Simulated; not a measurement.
The parent structure is GaAs in the zinc blende structure (space group F-43m, No. 216; a = 5.6667 Å).

The other end (x = 1) is InAs in the zinc blende structure (space group F-43m, No. 216): 28.50 Å³/atom, gap 0.08 eV.

Level of theory: r2SCAN (PAW; 500 eV plane waves; spin-orbit coupling left out).

For the base:

```
Property           Result
---------------  --------
Volume per atom  22.75 Å³
```

Now apply this change: In replaces 75.0 % of the Ga, ordered in a cell of 8 atoms (starting symmetry P-43m) and fully relaxed.

Starting cell:

```xyz
8
Lattice="-6.0046 0.0000 0.0000 0.0000 -6.0046 0.0000 0.0000 0.0000 6.0046" Properties=species:S:1:pos:R:3 pbc="T T T"
As    -1.5012    -1.5012     4.5035
As    -4.5035    -1.5012     1.5012
As    -1.5012    -4.5035     1.5012
As    -4.5035    -4.5035     4.5035
Ga     0.0000     0.0000     0.0000
In    -3.0023     0.0000     3.0023
In     0.0000    -3.0023     3.0023
In    -3.0023    -3.0023     6.0046
```

Question: How does this affect the mean first-shell distances and volume per atom?

Answer: The mean first-shell distances amounts to Ga–As 2.489 Å (end compound 2.454 Å), In–As 2.635 Å (end compound 2.645 Å); the volume per atom rises by 4.23 Å³ to 26.98 Å³.

Each cell is one ordered arrangement of few atoms, which overstates ordering effects compared with a random alloy. No phonon test of stability was made. A zero or small gap of In3GaAs4 and InAs can be the functional's error rather than a property of the material.
